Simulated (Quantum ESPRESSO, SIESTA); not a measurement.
A SIESTA input for a self-consistent single point of TiB₂ (P1, 3 atoms in the cell) (DFT, LDA PW92, numerical atomic orbitals TZP, PseudoDojo LDA standard norm-conserving potentials (rewritten from UPF to PSML)):

```
# files in the folder: Ti.psml B.psml (PseudoDojo LDA standard)
SystemName  TiB2
SystemLabel siesta

NumberOfAtoms                3
NumberOfSpecies              2
%block ChemicalSpeciesLabel
  1 22 Ti
  2 5 B
%endblock ChemicalSpeciesLabel
LatticeConstant              1.0 Ang
%block LatticeVectors
     1.515000000   -2.624057000    0.000000000
     1.515000000    2.624057000    0.000000000
     0.000000000    0.000000000    3.230000000
%endblock LatticeVectors
AtomicCoordinatesFormat      Fractional
%block AtomicCoordinatesAndAtomicSpecies
    -0.009328000   -0.001740000    0.003536000  1
     0.336013000    0.653917000    0.479017000  2
     0.673315000    0.347823000    0.517447000  2
%endblock AtomicCoordinatesAndAtomicSpecies

XC.functional                LDA
XC.authors                   PW92
PAO.BasisSize                TZP
PAO.EnergyShift              0.005 Ry
MeshCutoff                   300 Ry
%block kgrid.MonkhorstPack
    8   0   0  0.0
    0   8   0  0.0
    0   0   7  0.0
%endblock kgrid.MonkhorstPack
OccupationFunction           MP
OccupationMPOrder            0
ElectronicTemperature        0.2 eV

MaxSCFIterations             150
SCF.Mixer.Method             Pulay
SCF.Mixer.Weight             0.2
SCF.Mixer.History            6
SCF.DM.Tolerance             1.0E-04
Diag.ParallelOverK           true
WriteForces                  true
Charge.Mulliken              end
```

Translate this input to Quantum ESPRESSO.

One input that does it (others would too):

```fortran
&control
 calculation = 'scf'
 prefix = 'tib2'
 outdir = './tmp'
 pseudo_dir = './'
 tprnfor = .true.
 tstress = .true.
/
&system
 ibrav = 0
 nat = 3
 ntyp = 2
 ecutwfc = 50
 ecutrho = 400
 occupations = 'smearing'
 smearing = 'gauss'
 degauss = 0.0147
/
&electrons
 conv_thr = 1.0d-10
/
ATOMIC_SPECIES
Ti    47.8670  ti_lda_v1.4.uspp.F.UPF
B     10.8100  b_lda_v1.4.uspp.F.UPF
ATOMIC_POSITIONS crystal
Ti   -0.009328000   -0.001740000    0.003536000
B     0.336013000    0.653917000    0.479017000
B     0.673315000    0.347823000    0.517447000
K_POINTS automatic
8 8 7  0 0 0
CELL_PARAMETERS angstrom
   1.515000000    -2.624057000     0.000000000
   1.515000000     2.624057000     0.000000000
   0.000000000     0.000000000     3.230000000
```

Basis settings and potentials, where a program has them, do not carry over. This input uses DFT, LDA (PZ), plane waves, GBRV 1.5 ultrasoft (LDA) pseudopotentials. LDA parametrisations can differ slightly between programs.

The starting cell has typed, rounded lattice constants, without a prior relaxation at this level. Its atoms were displaced at random from the sites of space group no. 191.
